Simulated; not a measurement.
Starting structure for Al on the 1x1 (111) surface of fcc Ag, one in a 2x2 cell, started at the site 'hollow Ag-Ag-Ag over Ag at depth 4.7 Å'.

```
CELL_PARAMETERS angstrom
      5.86677     0.00000     0.00000
     -2.93338     5.08077     0.00000
      0.00000     0.00000    26.50000
ATOMIC_POSITIONS crystal
  Ag 0.16667 0.33333 0.36572
  Ag 0.16667 0.83333 0.36572
  Ag 0.66667 0.33333 0.36572
  Ag 0.66667 0.83333 0.36572
  Ag 0.33333 0.16667 0.45551
  Ag 0.33333 0.66667 0.45551
  Ag 0.83333 0.16667 0.45551
  Ag 0.83333 0.66667 0.45551
  Ag 0.00000 0.00000 0.54449
  Ag 0.00000 0.50000 0.54449
  Ag 0.50000 0.00000 0.54449
  Ag 0.50000 0.50000 0.54449
  Ag 0.16667 0.33333 0.63428
  Ag 0.16667 0.83333 0.63428
  Ag 0.66667 0.33333 0.63428
  Ag 0.66667 0.83333 0.63428
  Al 0.33333 0.16667 0.71503
```

Level of theory: PBE (plane waves to 420 eV, PAW).

Model: 17-atom slab, 7.1 Å thick at the start under the adsorbate (thin: gaps and levels are the slab's own), 6x6x1 mesh, Fermi-Dirac 0.1 eV, dipole correction, 8 atoms held, the rest relaxed; start symmetry kept, larger cells not searched; no spin, no spin-orbit, no U, no dispersion correction. Held atoms (counted from 1): 1, 2, 3, 4, 5, 6, 7, 8.

Question: Which atoms move most when this structure relaxes, how far, and what energy is gained?

Answer: the energy falls by 0.086 eV. At the end it is bonded to 3 Ag. In PBE it is, or lies within 0.03 eV of, the lowest of the starts that converged. Moves over a fifth of the largest (Å, atoms counted from 1):

| atom | Δx | Δy | Δz |
|---|---|---|---|
| Al17 | 0.00 | 0.00 | -0.24 |
| Ag16 | 0.00 | 0.00 | 0.11 |

Path of the relaxation:

```csv
step,E − E_final (eV),largest force component (eV/Å)
1,0.086,0.573
2,0.016,0.317
3,0.011,0.306
4,0.000,0.003
5,0.000,0.003
```
